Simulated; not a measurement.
H on the 1x1 (0001) surface of MoP (cut with top plane P), one in a 2x2 cell, energies for each (36.4 Å²). Energies are against ½ H2(g), without zero-point or thermal terms; each row is named by its start.

Level of theory: PBE (plane waves to 420 eV, PAW).

Model: 29-atom slab, 9.6 Å thick at the start under the adsorbate (thin: gaps and levels are the slab's own), 5x5x1 mesh, Fermi-Dirac 0.1 eV, dipole correction, 12 atoms held, the rest relaxed; each run with such symmetry as its start has, which can hold H at a saddle point rather than a minimum; no spin, no spin-orbit, no U, no dispersion correction.

A negative adsorption energy means that the adsorbate is more stable on the surface than in its reference. Heights count from the host atoms within 0.3 Å of the top one.

| starting site | E_ads (eV) | height (Å) | nearest host atom (Å) | bonded to | Δ work function (eV) | lateral drift (Å) |
|---|---|---|---|---|---|---|
| top P | -0.76 | 1.32 | P 1.42 | P | -0.21 | 0.0 |
| over Mo at depth 1.6 Å | 0.12 | 0.19 | Mo 1.80 | Mo | 0.24 | 0.0 |
| hollow P-P-P | 0.51 | 0.95 | P 1.95 | no single atom closely (3 P at 1.95 Å) | 0.06 | 0.0 |
| bridge P-P (span 3.2 Å) | 0.22 | 0.96 | P 1.73 | 2 P | -0.03 | 0.2 |
